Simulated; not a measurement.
CuCl (zinc blende, F-43m), quasi-harmonic lattice dynamics with PBEsol. Dynamical quadrupoles are not included, which affects long acoustic waves in this non-centrosymmetric crystal.

| T (K) | α_L (10⁻⁶/K) | C_P (J/mol/K) | bulk modulus B_T (GPa) | γ |
|---|---|---|---|---|
| 50 | -4.8 | 20.6 | ___ | -0.92 |
| 100 | 2.1 | 34.2 | 56.5 | 0.23 |
| 200 | 9.7 | 44.8 | 51.1 | 0.75 |
| 250 | 12.0 | 46.7 | 48.5 | 0.85 |
| 300 | 14.0 | 48.0 | 46.1 | 0.92 |
| 350 | 16.0 | 48.9 | 43.8 | 0.99 |
| 450 | 20.1 | 50.3 | ___ | 1.11 |
| 500 | 22.3 | 50.9 | 37.7 | 1.18 |

### Question
Fill in the missing entries.

### Answer

- 50, bulk modulus B_T (GPa): 59.0
- 450, bulk modulus B_T (GPa): 39.7

The crystal is held in this phase throughout; melting and phase transitions are not modelled.
